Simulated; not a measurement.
A constructed model of the (111) surface of silicon, (√3x√3)R30° Sb adatom at T4 (bottom of the slab: 3 F on 3 bottom sites)

All values below come from HSE06, at the PBE geometry (plane waves to 420 eV, PAW).

Slab: 28 atoms, 13.8 Å thick at the start with caps and adatoms (thin: gaps and levels are the slab's own); k 3x3x1, smearing 0.025 eV, dipole-corrected; single point; on the structure that PBE left under its start's symmetry; no spin, no spin-orbit, no U. In PBE it is, or lies within 0.01 eV a 1x1 cell of, the lowest of the 2 structures of its composition computed so far; subsurface sites and larger cells were not tried.

```
Quantity                                                                          Value
-----------------------------------------------  --------------------------------------
gap of the slab on its k-mesh                                                   1.55 eV
highest filled level below the top vacuum level                                 4.73 eV
cost                                             about 40 core-minutes (a rough figure)
```
